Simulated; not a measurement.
Base system: Mg$_{3}$Sb$_{2}$ (space group P-3m1, No. 164; a = 4.551 Å, c = 7.181 Å).

Modification: full substitution Mg → Ca; the structure is relaxed again.

Levels (PAW): PBEsol (420 eV, no spin-orbit coupling); r2SCAN (500 eV, without spin-orbit coupling); HSE06 (420 eV, spin-orbit coupling left out).

At the geometry relaxed with PBEsol, these levels gave the following band gaps, in shuffled order: (a) 0.35 eV, (b) 0.63 eV, (c) 0.87 eV.

Task: Match each gap to its level.

Result: (a) PBEsol; (b) r2SCAN; (c) HSE06.

Single points use the geometry relaxed with PBEsol. The hybrid gap comes from the SCF mesh plus the semilocal run's edge points and a few special points and is an upper bound. With Sb present, leaving out spin-orbit coupling can change the band edges. No phonon test of stability was made. As relaxed here, Ca3Sb2 is a hypothetical phase, not in the database extracts checked. Ca3Sb2 changed shape or symmetry markedly on relaxing and may have left the parent's structure type.
